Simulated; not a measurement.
TiAl3: response to strain

Start from TiAl3 (space group I4/mmm, No. 139; a = 3.848 Å, c = 8.613 Å; relaxed with 0.1 eV smearing). Axes: x, y, z lie along a, b, c of the conventional cell.

Strains are applied to the cell and any free atomic positions relax; under biaxial strain the out-of-plane vector relaxes too.

Calculations: plane-wave PAW DFT at the PBE level (unnamed code 420 eV), spin-orbit coupling left out.

Candidates:
(a) tensor shear ε_yz = −3.02 %
(b) isotropic strain +5.74 %
(c) tensor shear ε_yz = +1.68 %
(d) biaxial strain +0.44 %, plane normal [001], relaxed out of plane
(e) isotropic strain +3.50 %

Notes on the quantities. energy relative to the base: free energy F.

Task: Order them by energy relative to the base, highest first.

Result: (b) isotropic strain +5.74 % (+131 meV/atom), (e) isotropic strain +3.50 % (+52 meV/atom), (a) tensor shear ε_yz = −3.02 % (+17 meV/atom), (c) tensor shear ε_yz = +1.68 % (+5.2 meV/atom), (d) biaxial strain +0.44 %, plane normal [001], relaxed out of plane (+0.5 meV/atom)

Whether these cells are dynamically stable was not tested. All final runs are without spin polarisation.
